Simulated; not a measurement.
Take AlAs in the zinc blende structure (space group F-43m, No. 216) as the base.

```yaml
crystal:
  lattice:
    - [0.00000, 2.86406, 2.86406]
    - [2.86406, 0.00000, 2.86406]
    - [2.86406, 2.86406, 0.00000]
  atoms:
    - { symbol: As, position: [0.75000, 0.75000, 0.75000] }
    - { symbol: Al, position: [0.00000, 0.00000, 0.00000] }
```

Cartesian axes are those of the cell as printed.

All numbers come from an electronic-structure code, PBE, PAW, cutoff 420 eV, no SOC, earlier PAW set.

Free-standing slabs (2 atom(s) a layer) normal to [110] with 15 Å of vacuum; in-plane cell held at bulk.

One change was made to it. Results:

| quantity | base | after |
|---|---|---|
| band gap | 1.50 eV | 1.07 eV |
| excess energy per area of both faces (slab less bulk energy over the cell's area: twice a surface energy) | – | 1.42 J/m² |
| valence-band top at Γ (three highest levels, from the VBM) | 0.00, 0.00, 0.00 eV | 0.00, -0.18, -0.26 eV |
| smallest direct gap | 1.78 eV | 1.63 eV |
| gap character | – | indirect, Γ → X |

Task: Which of these changes matches the shifts?
A. 5 layers
B. 4 layers
C. 6 layers
D. 7 layers

Result: C, 6 layers. For comparison, the band gap in the other runs: 7 layers gives 0.88 eV; 4 layers gives 1.21 eV; 5 layers gives 0.82 eV.

The excess energy carries the mismatch between the slab's and the bulk's meshes. Stability against distortions was not tested. Labels are those of the standard path for the cell's own space group.
